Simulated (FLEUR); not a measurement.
Input and output of a self-consistent single point for Cr3Ni (I4/mmm, 4 atoms in the cell) (FLEUR).

Computed with PBEsol, all-electron FLAPW (FLEUR), scalar-relativistic valence.

The change in words: lattice scaled by 0.98. Reference geometry:
```
CELL_PARAMETERS angstrom
     -1.79118     1.79118     3.56944
      1.79118    -1.79118     3.56944
      1.79118     1.79118    -3.56944
ATOMIC_POSITIONS crystal
  Cr 0.50000 0.50000 0.00000
  Cr 0.75000 0.25000 0.50000
  Cr 0.25000 0.75000 0.50000
  Ni 0.00000 0.00000 0.00000
```
Moments meant for the start (each program seeds them in its own way; μB, in the order of the atoms Cr Cr Cr Ni): 3.0 0.0 0.0 0.0.

Reference input (self-consistent single point, DFT, PBEsol, all-electron FLAPW (FLEUR), scalar-relativistic valence): Kmax = 3.5 1/bohr; GmaxXC = 12.2 1/bohr; xcFunctional = PBEs; jspins = 2; l_soc = F; mode = gauss; fermiSmearingEnergy = 0.00999582 Htr; mesh (inpgen div1-3) = 7 7 7; inpgen gamma flag = false; Gmax = 12.2 1/bohr; numbands = 0; maxIterBroyd = 40. This run's input differs from it in these lines:

```diff
@@ -3,5 +3,5 @@
 &input film=f /
--1.7911760000 1.7911760000 3.5694380000
-1.7911760000 -1.7911760000 3.5694380000
-1.7911760000 1.7911760000 -3.5694380000
+-1.7553520000 1.7553520000 3.4980490000
+1.7553520000 -1.7553520000 3.4980490000
+1.7553520000 1.7553520000 -3.4980490000
 1.8897261246
@@ -46,5 +46,5 @@
          <bravaisMatrix>
-            <row-1>   -3.3848320809565298     3.3848320809565298     6.7452602387399745</row-1>
-            <row-2>    3.3848320809565298    -3.3848320809565298     6.7452602387399745</row-2>
-            <row-3>    3.3848320809565298     3.3848320809565298    -6.7452602387399745</row-3>
+            <row-1>   -3.3171345322688590     3.3171345322688590     6.6103545804309052</row-1>
+            <row-2>    3.3171345322688590    -3.3171345322688590     6.6103545804309052</row-2>
+            <row-3>    3.3171345322688590     3.3171345322688590    -6.6103545804309052</row-3>
          </bravaisMatrix>
```

Log, with long lists cut:

```
 Iteration:     1   Distance:      48.05006822 me/bohr^3
 Iteration:     2   Distance:      36.08553227 me/bohr^3
 Iteration:     3   Distance:      33.20317889 me/bohr^3
 Iteration:     4   Distance:     102.95738245 me/bohr^3
 Iteration:     5   Distance:      55.64642060 me/bohr^3
   [... 49 lines left out ...]
 Iteration:    55   Distance:       0.00008556 me/bohr^3
 Iteration:    56   Distance:       0.00004477 me/bohr^3
 Iteration:    57   Distance:       0.00003302 me/bohr^3
 Iteration:    58   Distance:       0.00000823 me/bohr^3
 Run finished successfully
 Stop message:
   Structural relaxation: Done

[file out, last iteration]
             iter=     59
[...]
          total density-effective poten   -7.4220692223E+03
          total charge density-energy d   -2.0553071418E+02
 Updated energy parameters for spin:           1
 Updated energy parameters for spin:           2
[...]
 fermi energy and band-weighting factors:

[...]
FERMIE:
          first approx. to ef    (T=0)  :   0.441790 htr   (energy of the highest occ. eigenvalue)
          number of occ. states  (T=0)  :       2296
          first approx. to seigv (T=0)  : -34.879985 htr
          sum of weights of occ. states :  58.005831
          sum of semicore charge        :   0.000000 e
          fermi energy=   0.44270 har   work function= -12.04654 ev
   [... lines left out ...]
     k-point=   17
     k-point=   18
     k-point=   19
     k-point=   20
     k-point=   21
     k-point=   22
     k-point=   23
     k-point=   24
     k-point=   25
     k-point=   26
     k-point=   27
     k-point=   28
     k-point=   29
     k-point=   30
     k-point=   31
     k-point=   32
     k-point=   33
     k-point=   34
     k-point=   35
     k-point=   36
     k-point=   37
     k-point=   38
     k-point=   39
```

The run converged in 58 iterations. FLEUR gives forces in its relaxation mode, with a further iteration, so its stop message speaks of a relaxation. Against the reference run the internal energy (without the smearing's entropy term) rises by 1.2 meV/atom, which is too little to tell at this broad smearing which cell is lower, and the size of the net moment goes from 0.09 to 0.00 μB/atom.

The starting cell comes from a database of computed structures (which also holds hypothetical and non-ambient phases and stackings), without a prior relaxation at this level. Its lattice was rescaled by a random factor within 2.5 % of one. For this run, on top of that: lattice scaled by 0.98. The starting moments vanished: the run ended non-magnetic, which need not be the lowest state. Values depend on the basis (sphere radii, cutoffs, local orbitals), which need not be converged.

Cost on one core of a shared machine: roughly 7 min.
